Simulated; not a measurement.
1T (CdI2-type) NiTe2 (model structure)

The numbers are results of rVV10 (plane waves, PAW), not measurements.

Cell: relaxed at this level.

```yaml
interlayer_binding_energy: 45.4 meV/Å²
layer_repeat_distance: 5.415 Å
```

Note: the relaxation could raise the start's symmetry but not lower it, so the cell can be a saddle point.

Spin–orbit coupling is not included.

The result took roughly 4 core-minutes.

A model structure was made by putting elements into a prototype or built by hand; it is no filed structure, need not be a known phase, and can be a saddle point held by its symmetry.

The program is a first-principles code.
